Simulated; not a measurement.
Base system: Fe in the bcc (W type) structure (space group Im-3m, No. 229; a = 2.8318 Å; ferromagnetic).

(Cell as relaxed with PBE.)

Levels (PAW): PBE (420 eV, no spin-orbit coupling); r2SCAN (500 eV, without spin-orbit coupling).

Each level relaxes its own structure.

```tsv
base	PBE	r2SCAN
volume per atom	11.35 Å³	11.75 Å³
lattice parameter a	2.832 Å	2.865 Å
band gap	zero	zero
largest site moment	2.22 μB	2.79 μB
```

Modification: full substitution Fe → Cr, then cell and atoms are relaxed.

```
quantity                                PBE  r2SCAN
-----------------------------  ------------  ------
shortest interatomic distance       2.466 Å       ?
magnetic state                 non-magnetic       ?
largest site moment                 0.00 μB       ?
```

Q: What does r2SCAN give?

A: 
- shortest interatomic distance, r2SCAN: 2.450 Å
- magnetic state, r2SCAN: non-magnetic
- largest site moment, r2SCAN: 0.00 μB

PBE's shortest interatomic distance lies 0.016 Å above r2SCAN's (0.7 %); the two agree on the magnetic state and largest site moment. Neither level is exact; r2SCAN is the comparison here, not a measurement.

Other magnetic orders, which the real material may have, were not ruled out. No phonon test of stability was made. Seeded moments were not kept for Fe → Cr. Spin-polarised in the final run: PBE base and r2SCAN base; the other runs are not. Real Cr is antiferromagnetic at low temperature and ambient pressure, an order that this cell doesn't hold.
